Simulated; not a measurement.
Cell and atoms of molten IGZO (In$_{10}$Ga$_{10}$Zn$_{10}$O$_{40}$): The frame is taken from the liquid, at a set temperature of 2300 K (mean kinetic temperature of the stretch 2134 K), run with the CHGNet potential and a short-range wall. O atoms were pushed apart under 1.9 Å during the dynamics, to hinder bonds among them. The volume is set by the preparation, not predicted. It is a model cell: composition and starting density were chosen by hand, and all elements were melted together. Levels lie close to the Fermi energy in this frame, and no moments were tried. The stretch lasted under a few ps.

```
CELL_PARAMETERS angstrom
      9.63823     0.00000     0.00000
      0.00000     9.63823     0.00000
      0.00000     0.00000     9.63823
ATOMIC_POSITIONS crystal
  In 0.17552 0.32183 0.08378
  In 0.12616 0.31027 0.75602
  In 0.50721 0.29194 0.23320
  In 0.80654 0.22056 0.39841
  In 0.38061 0.87172 0.31402
  In 0.20023 0.72579 0.62081
  In 0.48154 0.78675 0.83537
  In 0.43585 0.45744 0.67489
  In 0.78506 0.99250 0.73042
  In 0.76331 0.13491 0.06109
  Ga 0.02892 0.00841 0.20521
  Ga 0.14552 0.05388 0.49010
  Ga 0.91187 0.82679 0.46323
  Ga 0.42160 0.54076 0.01464
  Ga 0.81861 0.45309 0.07004
  Ga 0.50972 0.14587 0.57729
  Ga 0.20791 0.72568 0.00305
  Ga 0.87494 0.42297 0.56398
  Ga 0.52543 0.23530 0.93210
  Ga 0.71888 0.61892 0.71679
  Zn 0.84435 0.82385 0.96091
  Zn 0.31962 0.02285 0.01853
  Zn 0.31433 0.53977 0.28846
  Zn 0.63940 0.78352 0.14495
  Zn 0.21238 0.35284 0.49481
  Zn 0.60691 0.87708 0.49892
  Zn 0.68216 0.58584 0.36204
  Zn 0.01478 0.54846 0.90865
  Zn 0.10739 0.01605 0.85630
  Zn 0.93865 0.62145 0.27747
  O  0.70705 0.33291 0.97266
  O  0.00743 0.28530 0.56165
  O  0.03556 0.76486 0.90003
  O  0.69740 0.76772 0.84294
  O  0.39969 0.73884 0.10060
  O  0.45530 0.01057 0.49866
  O  0.22526 0.33939 0.29470
  O  0.76236 0.91887 0.11209
  O  0.90712 0.52131 0.72895
  O  0.06215 0.88587 0.59274
  O  0.21146 0.50469 0.65475
  O  0.23930 0.18515 0.93865
  O  0.41903 0.35520 0.04136
  O  0.00926 0.36504 0.92283
  O  0.06457 0.54138 0.14651
  O  0.32124 0.68603 0.42344
  O  0.49117 0.09834 0.12735
  O  0.75829 0.81341 0.59191
  O  0.47496 0.52319 0.20335
  O  0.64716 0.14118 0.28052
  O  0.83980 0.40216 0.26851
  O  0.95661 0.17026 0.12567
  O  0.25263 0.89657 0.86322
  O  0.91357 0.04272 0.90443
  O  0.44810 0.26839 0.73747
  O  0.70477 0.16143 0.60521
  O  0.80754 0.63288 0.05364
  O  0.54217 0.55452 0.85423
  O  0.23462 0.16144 0.64099
  O  0.17713 0.91822 0.10707
  O  0.60833 0.77857 0.33279
  O  0.95941 0.03684 0.40827
  O  0.98745 0.81170 0.28793
  O  0.57714 0.98222 0.84966
  O  0.39292 0.72814 0.65955
  O  0.27559 0.59144 0.90477
  O  0.22812 0.03051 0.32466
  O  0.67445 0.49344 0.55889
  O  0.43773 0.32220 0.46342
  O  0.89329 0.60488 0.46768
```

Level of theory: PBE, scalar-relativistic without spin-orbit coupling (plane waves to 420 eV, PAW). Sampling: the zone centre alone; Fermi-Dirac width 0.1 eV; no spin polarisation. One k-point is coarse where levels lie close to the Fermi energy, as here: forces can move by some tenths of an eV/Å on a denser mesh.

Problem. What static pressure (without the ions' kinetic part) does the frame have on this sampling and cutoff?

Solution. 4.56 GPa

Problem. List the forces that the calculation returns.

Solution. 
```json
[
 {"atom": "In1", "Fx": "-2.05", "Fy": "0.62", "Fz": "1.63"},
 {"atom": "In2", "Fx": "0.26", "Fy": "-0.61", "Fz": "0.15"},
 {"atom": "In3", "Fx": "-1.74", "Fy": "0.96", "Fz": "2.36"},
 {"atom": "In4", "Fx": "0.88", "Fy": "-1.96", "Fz": "-0.28"},
 {"atom": "In5", "Fx": "-0.95", "Fy": "-0.45", "Fz": "-0.54"},
 {"atom": "In6", "Fx": "-1.97", "Fy": "-0.42", "Fz": "-0.56"},
 {"atom": "In7", "Fx": "-0.83", "Fy": "1.32", "Fz": "1.08"},
 {"atom": "In8", "Fx": "0.46", "Fy": "3.36", "Fz": "-1.58"},
 {"atom": "In9", "Fx": "-1.17", "Fy": "0.46", "Fz": "0.86"},
 {"atom": "In10", "Fx": "-0.81", "Fy": "-1.94", "Fz": "0.34"},
 {"atom": "Ga11", "Fx": "0.57", "Fy": "-1.47", "Fz": "1.19"},
 {"atom": "Ga12", "Fx": "-0.65", "Fy": "0.19", "Fz": "2.03"},
 {"atom": "Ga13", "Fx": "1.21", "Fy": "0.37", "Fz": "0.45"},
 {"atom": "Ga14", "Fx": "2.01", "Fy": "1.04", "Fz": "0.00"},
 {"atom": "Ga15", "Fx": "0.42", "Fy": "-1.70", "Fz": "1.15"},
 {"atom": "Ga16", "Fx": "0.93", "Fy": "8.18", "Fz": "3.62"},
 {"atom": "Ga17", "Fx": "-2.40", "Fy": "4.87", "Fz": "1.62"},
 {"atom": "Ga18", "Fx": "-0.01", "Fy": "3.00", "Fz": "1.16"},
 {"atom": "Ga19", "Fx": "-1.25", "Fy": "-0.77", "Fz": "-1.91"},
 {"atom": "Ga20", "Fx": "1.58", "Fy": "-0.64", "Fz": "0.63"},
 {"atom": "Zn21", "Fx": "2.20", "Fy": "-0.50", "Fz": "0.41"},
 {"atom": "Zn22", "Fx": "1.93", "Fy": "-0.03", "Fz": "0.64"},
 {"atom": "Zn23", "Fx": "-2.91", "Fy": "0.29", "Fz": "2.10"},
 {"atom": "Zn24", "Fx": "-1.00", "Fy": "-0.90", "Fz": "-1.10"},
 {"atom": "Zn25", "Fx": "0.56", "Fy": "-0.39", "Fz": "-1.08"},
 {"atom": "Zn26", "Fx": "-1.61", "Fy": "0.91", "Fz": "0.24"},
 {"atom": "Zn27", "Fx": "-0.44", "Fy": "-0.55", "Fz": "0.86"},
 {"atom": "Zn28", "Fx": "-0.12", "Fy": "3.98", "Fz": "-0.47"},
 {"atom": "Zn29", "Fx": "-1.24", "Fy": "0.24", "Fz": "0.05"},
 {"atom": "Zn30", "Fx": "1.26", "Fy": "-1.11", "Fz": "-1.61"},
 {"atom": "O31", "Fx": "-0.84", "Fy": "-1.62", "Fz": "0.09"},
 {"atom": "O32", "Fx": "-0.72", "Fy": "0.44", "Fz": "-0.66"},
 {"atom": "O33", "Fx": "-0.57", "Fy": "-1.97", "Fz": "0.34"},
 {"atom": "O34", "Fx": "0.87", "Fy": "-1.05", "Fz": "-1.38"},
 {"atom": "O35", "Fx": "0.30", "Fy": "1.33", "Fz": "-0.86"},
 {"atom": "O36", "Fx": "-1.56", "Fy": "-7.10", "Fz": "-3.35"},
 {"atom": "O37", "Fx": "0.38", "Fy": "0.83", "Fz": "-0.61"},
 {"atom": "O38", "Fx": "1.04", "Fy": "1.76", "Fz": "-0.33"},
 {"atom": "O39", "Fx": "-1.97", "Fy": "0.94", "Fz": "0.02"},
 {"atom": "O40", "Fx": "0.03", "Fy": "-0.12", "Fz": "-0.21"},
 {"atom": "O41", "Fx": "0.14", "Fy": "-1.88", "Fz": "-0.73"},
 {"atom": "O42", "Fx": "-1.13", "Fy": "0.00", "Fz": "-1.26"},
 {"atom": "O43", "Fx": "-0.98", "Fy": "-1.83", "Fz": "-1.27"},
 {"atom": "O44", "Fx": "0.32", "Fy": "-1.87", "Fz": "1.29"},
 {"atom": "O45", "Fx": "1.52", "Fy": "-0.17", "Fz": "-1.43"},
 {"atom": "O46", "Fx": "-1.13", "Fy": "0.55", "Fz": "-1.01"},
 {"atom": "O47", "Fx": "-1.80", "Fy": "-0.55", "Fz": "-2.99"},
 {"atom": "O48", "Fx": "1.54", "Fy": "0.51", "Fz": "0.00"},
 {"atom": "O49", "Fx": "4.22", "Fy": "-0.80", "Fz": "0.81"},
 {"atom": "O50", "Fx": "2.46", "Fy": "0.62", "Fz": "0.98"},
 {"atom": "O51", "Fx": "-1.42", "Fy": "0.89", "Fz": "-0.33"},
 {"atom": "O52", "Fx": "2.20", "Fy": "-0.22", "Fz": "1.97"},
 {"atom": "O53", "Fx": "2.59", "Fy": "-1.30", "Fz": "-0.48"},
 {"atom": "O54", "Fx": "-0.43", "Fy": "-0.45", "Fz": "-2.35"},
 {"atom": "O55", "Fx": "1.81", "Fy": "-3.11", "Fz": "2.31"},
 {"atom": "O56", "Fx": "0.61", "Fy": "-0.33", "Fz": "-0.44"},
 {"atom": "O57", "Fx": "-0.72", "Fy": "0.85", "Fz": "1.05"},
 {"atom": "O58", "Fx": "0.26", "Fy": "-0.14", "Fz": "-0.99"},
 {"atom": "O59", "Fx": "-1.24", "Fy": "-1.05", "Fz": "-1.80"},
 {"atom": "O60", "Fx": "-0.89", "Fy": "-0.88", "Fz": "0.14"},
 {"atom": "O61", "Fx": "-0.46", "Fy": "-1.00", "Fz": "0.61"},
 {"atom": "O62", "Fx": "-1.11", "Fy": "1.46", "Fz": "-0.32"},
 {"atom": "O63", "Fx": "-0.37", "Fy": "0.44", "Fz": "-0.03"},
 {"atom": "O64", "Fx": "0.29", "Fy": "2.64", "Fz": "-0.37"},
 {"atom": "O65", "Fx": "3.72", "Fy": "-0.35", "Fz": "0.26"},
 {"atom": "O66", "Fx": "-0.29", "Fy": "-2.35", "Fz": "-0.88"},
 {"atom": "O67", "Fx": "0.03", "Fy": "-0.04", "Fz": "-0.04"},
 {"atom": "O68", "Fx": "-0.67", "Fy": "0.31", "Fz": "0.69"},
 {"atom": "O69", "Fx": "0.50", "Fy": "-0.30", "Fz": "0.63"},
 {"atom": "O70", "Fx": "0.35", "Fy": "0.56", "Fz": "-0.51"}
]
```
(forces in eV/Å)
